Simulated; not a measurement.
# Response to strain in SiS2

Start from SiS$_{2}$ (space group Ibam, No. 72; a = 5.8031 Å, b = 9.8918 Å, c = 5.5455 Å; made of chains). Axes: x, y, z lie along a, b, c of the conventional cell.

Strains are applied to the cell and any free atomic positions relax; under biaxial strain the out-of-plane vector relaxes too; under stress the whole cell relaxes.

Computed with r2SCAN, no spin-orbit coupling.

Notes on the quantities. pressure: mean of the normal stresses, compression positive; energy relative to the base: free energy F.

```tsv
case	band gap	pressure	energy relative to the base	smallest direct gap	volume per atom
base	3.31 eV	0.0 GPa	0 meV/atom	3.61 eV	26.53 Å³
biaxial strain −3.58 %, plane normal [001], relaxed out of plane	–	0.4 GPa	+3.4 meV/atom	–	24.68 Å³
biaxial strain −0.89 %, plane normal [001], relaxed out of plane	3.28 eV	0.08 GPa	+0.2 meV/atom	3.58 eV	26.06 Å³
isotropic strain +5.36 %	3.52 eV	-2.20 GPa	+34 meV/atom	3.80 eV	31.03 Å³
uniaxial strain ε_xx = −4.71 %	3.20 eV	0.24 GPa	+1.6 meV/atom	3.58 eV	25.28 Å³
uniaxial strain ε_zz = −1.13 %	3.28 eV	0.49 GPa	+1.3 meV/atom	3.59 eV	26.23 Å³
uniaxial strain ε_zz = +1.46 %	3.33 eV	?	+2.2 meV/atom	3.62 eV	26.91 Å³
uniaxial stress, 8 GPa compression along z	?	–	+41 meV/atom	3.56 eV	25.14 Å³
```

### Question
Some entries are withheld; estimate them.

### Answer

- uniaxial strain ε_zz = +1.46 %, pressure: -0.62 GPa
- uniaxial stress, 8 GPa compression along z, band gap: 3.12 eV

A biaxial case was relaxed in a doubled cell and then solved in the primitive one. Beyond what the load breaks, stability against distortions was not tested. The final runs are not spin-polarised. No dispersion term is included, though the crystal is made of layers, chains or molecules, so its spacings can come out too wide.
